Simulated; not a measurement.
**TlBr, response to strain**

Base system: TlBr in the CsCl type structure (space group Pm-3m, No. 221; a = 4.053 Å). Axes: x, y, z lie along the cube axes.

Strains are applied to the cell and any free atomic positions relax.

Level of theory: PBE (plane waves to 420 eV, PAW, no SOC).

Notes on the quantities. energy relative to the base: free energy F.

| case | volume per atom | gap character | energy relative to the base |
|---|---|---|---|
| base | 33.29 Å³ | – | 0 meV/atom |
| uniaxial strain ε_zz = −3.00 % | 32.30 Å³ | indirect, X → Z | +3.5 meV/atom |
| uniaxial strain ε_zz = −2.50 % | 32.46 Å³ | indirect, X → Z | +2.4 meV/atom |
| uniaxial strain ε_zz = −1.50 % | 32.79 Å³ | indirect, X → Z | +0.8 meV/atom |
| uniaxial strain ε_zz = −0.50 % | 33.13 Å³ | indirect, X → Z | +0.1 meV/atom |
| uniaxial strain ε_zz = +0.50 % | 33.46 Å³ | indirect, Z → X | +0.1 meV/atom |
| uniaxial strain ε_zz = +1.00 % | 33.63 Å³ | indirect, Z → X | +0.4 meV/atom |
| uniaxial strain ε_zz = +2.00 % | 33.96 Å³ | indirect, Z → X | +1.5 meV/atom |
| uniaxial strain ε_zz = +2.50 % | 34.13 Å³ | indirect, Z → X | +2.3 meV/atom |
| uniaxial strain ε_zz = +3.00 % | 34.29 Å³ | indirect, Z → X | +3.2 meV/atom |

With Tl present, leaving out spin-orbit coupling can change the band edges. Whether these cells are dynamically stable was not tested. k-point labels follow each cell's own Brillouin zone.

The program is a first-principles code.
